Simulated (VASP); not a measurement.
KTaO3: energy against strain

KTaO3 (cubic perovskite, Pm-3m, 12.761 Å³/atom and stress up to 0.19 GPa in the relaxed cell, cube axes along x, y and z) under an equal strain ε along x and y, with z held. r2SCAN in VASP (plane waves, PAW), 600 eV, 8×8×8 Γ-centred mesh, Gaussian smearing 0.05 eV; ions are relaxed, or left where forces stay under 0.02 eV/Å, within the symmetry of each cell.

Here s stands for strain and y for E less E0.

```csv
strain (%),E less E0 (meV/atom)
-3.00,?
-1.50,10.78
-1.00,4.80
-0.50,1.27
0.00,0.00
0.50,0.92
1.00,3.90
1.50,8.84
```

Taking a parabola for y over the 7 complete rows: Least squares gives y = 0.000 - 0.5693·s + 4.3586·s². Residuals (row less fit): 0.119, -0.128, -0.104, 0.000, 0.115, 0.111, -0.113; standard error 0.141 (degrees of freedom: 4). Twice the quadratic coefficient over the volume, 2 × 4.3586 meV × 10⁴ × 0.1602 / 12.761 Å³, is the elastic constants 2(C11 + C12) = 1094 ± 15 GPa (± standard error of the fit, which holds the terms cut off).

**Question.** What does the fit predict for y at s = -3.00, and how far is the calculated value from it?

**Answer.** y = 0.000 - 0.5693 × (-3.0) + 4.3586 × (-3.0)² = 40.935 meV/atom. The calculation gives 44.45 meV/atom, 3.515 meV/atom above the prediction (7.9 % of the range of y in the table). The row lies outside the fitted rows, so this is an extrapolation. From the scatter of the fitted rows alone, a prediction at this place has a standard error of 0.540 meV/atom, so the miss is 6.5 times that.

A polynomial of degree 3 through the 11 other runs of the series gives 44.34 there, so most of the miss is curvature that the fit leaves out. The primitive cell can neither tilt nor turn polar against its symmetry, as such crystals can under strain. Rows are the converged runs of the series near zero and its far end, less any whose ions stayed unrelaxed beside relaxed ones; series whose fitted rows scatter by over a few per cent of the range, as at a crossing or softening among them, aren't shown in this form. Most that stay on the fit to the last digits aren't either.
